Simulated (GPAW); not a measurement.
Input and output of a self-consistent single point for SiC (P6_3mc, 4 atoms in the cell) (GPAW).

Computed with PBEsol, GPAW PAW datasets PBEsol (made by gpaw-setup) (plane waves; GPAW).

```
SiC
1.0
    3.07351     0.00000     0.00000
   -1.53676     2.66174     0.00000
    0.00000     0.00000     5.04525
Si C
2 2
Direct
  0.33333   0.66667   0.49960
  0.66667   0.33333   0.99960
  0.33333   0.66667   0.87540
  0.66667   0.33333   0.37540
```

Reference input (self-consistent single point, DFT PBE, plane waves, GPAW PAW datasets PBE (gpaw-data 1.0.1)): mode = pw; ecut = 950 eV; xc = PBE; kpts = 6 6 4; mesh shift (steps) = 0 0 0; occupations.name = fermi-dirac; occupations.width = 0.02 eV; nbands = -6; convergence.forces = 0.001 eV/Å; convergence.bands = -4; symmetry.symmorphic = false; symmetry.tolerance = 0.0005. This run's input differs from it in these lines:

```diff
@@ -15,3 +15,3 @@
 calc = GPAW(mode=PW(950),
-            xc='PBE',
+            xc='PBEsol',
             kpts={'size': (6, 6, 4), 'gamma': True},
```

Its files differ too (potentials: GPAW PAW datasets PBEsol (made by gpaw-setup)).

Output (repeated stretches shortened):

```
     iter     time        total  log10-change:
                         energy   eigst   dens  force
iter:   1 --:--:--   -34.990062   +0.51
iter:   2 --:--:--   -34.256419   -0.61  -0.57
iter:   3 --:--:--   -31.745940   -0.24  -0.62
iter:   4 --:--:--   -31.751326   -1.26  -1.09
iter:   5 --:--:--   -31.745996c  -1.29  -1.25
iter:   6 --:--:--   -31.727289   -2.54  -1.70
iter:   7 --:--:--   -31.752630   -1.81  -1.81
iter:   8 --:--:--   -31.719834   -2.06  -1.66
iter:   9 --:--:--   -31.719876   -4.07  -2.76
iter:  10 --:--:--   -31.719932c  -5.00  -2.69
iter:  11 --:--:--   -31.719824c  -5.69  -2.65
iter:  12 --:--:--   -31.719634c  -4.71  -2.72
iter:  13 --:--:--   -31.719602c  -5.53  -2.97
iter:  14 --:--:--   -31.719548c  -4.79  -3.07
iter:  15 --:--:--   -31.719547c  -6.09  -4.00c
iter:  16 --:--:--   -31.719547c  -7.63c -4.16c
iter:  17 --:--:--   -31.719547c  -8.02c -4.20c -3.19c
Converged after 17 iterations.

Dipole moment: (0.000000, -0.000000, 1.600672) |e|*Ang

Energy contributions relative to reference atoms: (reference = -17789.317351)

Kinetic:        +33.396028
Potential:      -28.190036
External:        +0.000000
XC:             -36.895992
Entropy (-ST):   -0.000000
Local:           -0.029548
SIC:             +0.000000
--------------------------
Free energy:    -31.719547
Extrapolated:   -31.719547

Showing only first 2 kpts
 Kpt  Band  Eigenvalues  Occupancy
  0     6      8.36905    2.00000
  0     7      8.36911    2.00000
  0     8     13.12905    0.00000
  0     9     14.56139    0.00000

  1     6      8.14570    2.00000
  1     7      8.14575    2.00000
  1     8     13.41060    0.00000
  1     9     15.08483    0.00000

Fermi level: 8.98940

Gap: 2.107 eV
Transition (v -> c):
   [... lines left out ...]
Direct gap: 3.854 eV
   [... lines left out ...]
Energy (eV): -31.719547

Forces in eV/Ang:
  0 Si    0.00000    0.00000   -0.00182
  1 Si    0.00000   -0.00000   -0.00182
  2 C     0.00000    0.00000    0.00700
  3 C     0.00000   -0.00000    0.00700

Stress tensor:
    -0.011376     0.000000     0.000000
    -0.000000    -0.011376    -0.000000
     0.000000    -0.000000    -0.009472
Stress (GPa, Voigt): [-1.8226 -1.8226 -1.5176 -0.      0.      0.    ]
```

The run converged in 17 iterations. GPAW prints stress with tension positive. Against the reference run the largest force goes from 0.001 to 0.007 eV/Å and the gap on the mesh goes from 2.259 to 2.107 eV.

At such cutoffs GPAW's stress carries a finite-basis (Pulay) error, which enters relaxed cells too; its log prints stress with tension positive.

The starting cell comes from a database of computed structures (which also holds hypothetical and non-ambient phases and stackings), without a prior relaxation at this level.
